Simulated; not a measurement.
**Li, alloy series**

Take Li in the bcc (W type) structure (space group Im-3m, No. 229) as the base.

```cif
data_Li2
_chemical_formula_sum 'Li2'
_space_group_name_H-M_alt 'Im-3m'
_space_group_IT_number 229
_space_group_name_Hall '-I 4 2 3'
_cell_length_a 3.43479
_cell_length_b 3.43479
_cell_length_c 3.43479
_cell_angle_alpha 90.000
_cell_angle_beta 90.000
_cell_angle_gamma 90.000
loop_
_atom_site_label
_atom_site_type_symbol
_atom_site_symmetry_multiplicity
_atom_site_Wyckoff_symbol
_atom_site_fract_x
_atom_site_fract_y
_atom_site_fract_z
_atom_site_occupancy
Li1 Li 2 a 0.00000 0.00000 0.00000 1
```
(The calculation used a cell of 1 atom; values per cell refer to that cell.)

The other end (x = 1) is Na in the bcc (W type) structure (space group Im-3m, No. 229): 36.92 Å³/atom, gap zero.

Na replaces a fraction x of Li; each row is one arrangement (x, atoms in the cell, starting space group or random), fully relaxed.

Calculations: PBE, no SOC, earlier PAW set.

Notes on the quantities. mixing energy: to 0.01 eV only: unlike meshes or grids; deviation of the volume from the linear: Vegard-type) interpolation.

```csv
case,mixing energy,shortest interatomic distance,density,deviation of the volume from the linear
base,–,5.621 bohr,0.57 g/cm³,–
"x(Na) = 0.25, 4 atoms, P2/m",+0.04 eV/atom,…,0.75 g/cm³,…
"x(Na) = 0.333, 3 atoms, I4/mmm",+0.04 eV/atom,5.724 bohr,0.80 g/cm³,-0.8 %
"x(Na) = 0.5, 4 atoms, P2_1/m",+0.05 eV/atom,5.934 bohr,0.87 g/cm³,-0.4 %
"x(Na) = 0.75, 4 atoms, R-3m",+0.04 eV/atom,6.586 bohr,0.96 g/cm³,-0.3 %
"x(Na) = 0.75, 4 atoms, Immm",+0.03 eV/atom,6.342 bohr,0.96 g/cm³,-0.1 %
```

Some entries are withheld; estimate them.


- x(Na) = 0.25, 4 atoms, P2/m, shortest interatomic distance: 5.604 bohr
- x(Na) = 0.25, 4 atoms, P2/m, deviation of the volume from the linear: -0.5 %

These are small ordered cells, not random alloys; other orderings at the same x differ. Stability against distortions was not tested. Under x(Na) = 0.333, 3 atoms, I4/mmm the cell changed shape so far that it is another structure.
